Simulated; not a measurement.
**(Si,Ge,C): C4Ge3Si9**

A 16-atom cell of (Si,Ge,C) started in the diamond structure, site fractions Si 0.562, Ge 0.188, C 0.250, short-range order -0.01 among the nearest mixed sites (0 is random, a negative value favours unlike neighbours), space group P1 at the end, its cell sheared by up to 3° against the end member's.

The numbers are results of PBE (plane waves to 420 eV, PAW), not measurements. Scalar-relativistic, without spin–orbit coupling; PBE gaps are too small against experiment. Its k-point mesh 4×4×4, Fermi–Dirac width 0.01 eV.

- volume per atom = 16.54 Å³
- Si–Si bonds = 2.351 Å on average, from 2.256 to 2.492 (11)
- Ge–Si bonds = 2.422 Å on average, from 2.370 to 2.546 (7)
- C–Si bonds = 1.967 Å on average, from 1.853 to 2.091 (7)
- C–Ge bonds = 2.087 Å on average, from 2.055 to 2.111 (3)
- C–C bonds = also present, shorter than all those above
- check of the structure type = not passed: over a tenth of the atoms count other neighbours than the ideal type within 1.2 times their shortest bond (scaled by covalent radii), so no mixing enthalpy is given
- PBE gap over the mesh and listed points off it = closed or nearly so

```
CELL_PARAMETERS angstrom
      0.23196     5.04084     5.13966
      5.01818     0.04648     5.33159
      5.07036     5.27437    -0.00231
ATOMIC_POSITIONS crystal
  Ge 0.94589 0.01225 0.03041
  C  0.00386 0.00086 0.51089
  Si 0.00386 0.50456 0.99606
  Si 0.98206 0.51018 0.49814
  Si 0.49488 0.05013 0.03565
  C  0.50842 0.91790 0.46340
  Ge 0.56810 0.49585 0.90840
  Si 0.52515 0.53422 0.48859
  Si 0.09144 0.11321 0.18826
  Si 0.14189 0.08878 0.60749
  Si 0.15419 0.60970 0.11577
  Si 0.11250 0.67080 0.60673
  C  0.60009 0.01921 0.23578
  Ge 0.63871 0.13616 0.63730
  Si 0.59887 0.66239 0.10636
  C  0.63009 0.67382 0.57078
```
